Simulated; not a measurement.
Take a hypothetical crystal of B (space group Cmce, No. 64) as the base; at ambient pressure real boron is built of icosahedra instead.

```
B
1.0
    1.46268    -2.65317     0.00000
    1.46268     2.65317     0.00000
    0.00000     0.00000     3.24895
B
4
Direct
  0.34382   0.65618   0.58998
  0.65618   0.34382   0.41002
  0.84382   0.15618   0.91002
  0.15618   0.84382   0.08998
```

Cartesian axes are those of the cell as printed.

Computed with Kohn–Sham DFT with the PBEsol functional, run with PAW and 420 eV plane waves, without spin-orbit coupling.

One change was made to it. Results:

| quantity | base | after |
|---|---|---|
| energy relative to the base (free energy F) | 0 meV/atom | +2.0 meV/atom |
| pressure | 0.0 GPa | -3.5 GPa |
| largest internal atomic displacement | – | 0.001 Å |
| band gap | zero | zero |

Task: What was done to the base?
(A) tensor shear ε_xz = +0.62 %
(B) uniaxial strain ε_zz = −1.02 %
(C) isotropic strain −2.16 %
(D) uniaxial strain ε_xx = +1.34 %
(E) strain tensor (xx, yy, zz, yz, xz, xy) = (+0.94, −1.08, −0.70, −0.30, −0.04, +0.50) %

Result: D, uniaxial strain ε_xx = +1.34 %. For comparison, the energy relative to the base in the other runs: tensor shear ε_xz = +0.62 % gives +1.1 meV/atom; isotropic strain −2.16 % gives +24 meV/atom; strain tensor (xx, yy, zz, yz, xz, xy) = (+0.94, −1.08, −0.70, −0.30, −0.04, +0.50) % gives +3.4 meV/atom; uniaxial strain ε_zz = −1.02 % gives +1.4 meV/atom.

For a metal the 13×13×10 k-mesh used is rough: anisotropic stresses are uncertain by several tenths of a GPa, and small strain energies follow. No symmetry-breaking displacements of the base's atoms were tried, so its stability is untested.
